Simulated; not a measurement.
# (Cd,Hg)Te: Cd$_{7}$HgTe$_{8}$

A 16-atom cell of (Cd,Hg)Te started in the zinc blende structure, site fractions Cd 0.875, Hg 0.125, short-range order -0.14 in the first shell of the mixed sites (0 is random, a negative value favours unlike neighbours), space group F-43m at the end, an ordered arrangement that its symmetry holds.

The mixing enthalpy is taken against the end members in the zinc blende type, relaxed in the same cell and mesh.

These are PBE (plane waves to 420 eV, PAW) values and carry that method's errors. Scalar-relativistic, without spin–orbit coupling; with elements this heavy it can move edges by tenths of an eV. Its k-point mesh 4×4×4, Fermi–Dirac width 0.01 eV.

The volume per atom comes out as 36.31 Å³, the Cd–Te bonds is 2.866 Å on average, from 2.866 to 2.867 (28) and the Hg–Te bonds comes out as 2.879 Å on average, from 2.879 to 2.879 (4). The mixing enthalpy per site of the mixed sublattice is 3 meV and the departure of the mean lattice parameter from Vegard's line is under 0.15 %, inside the noise of the relaxations. The PBE gap over the mesh and listed points off it comes out as 0.34 eV.

```xyz
16
Lattice="0.0000 6.6225 6.6225 6.6225 0.0000 6.6225 6.6225 6.6225 0.0000" Properties=species:S:1:pos:R:3 pbc="T T T"
Cd    -0.0037     0.0000     0.0000
Cd     3.3112     3.3150     0.0000
Cd     3.3112     0.0000     3.3150
Cd     6.6225     3.3112     3.3112
Hg     0.0000     3.3112     3.3112
Cd     3.3112     6.6225     3.3075
Cd     3.3112     3.3075     6.6225
Cd     6.6262     6.6225     6.6225
Te     1.6621     1.6492     1.6492
Te     4.9671     4.9666     1.6559
Te     4.9671     1.6559     4.9666
Te     8.2779     4.9666     4.9666
Te     1.6621     4.9733     4.9733
Te     4.9604     8.2717     4.9733
Te     4.9604     4.9733     8.2717
Te     8.2779     8.2784     8.2784
```
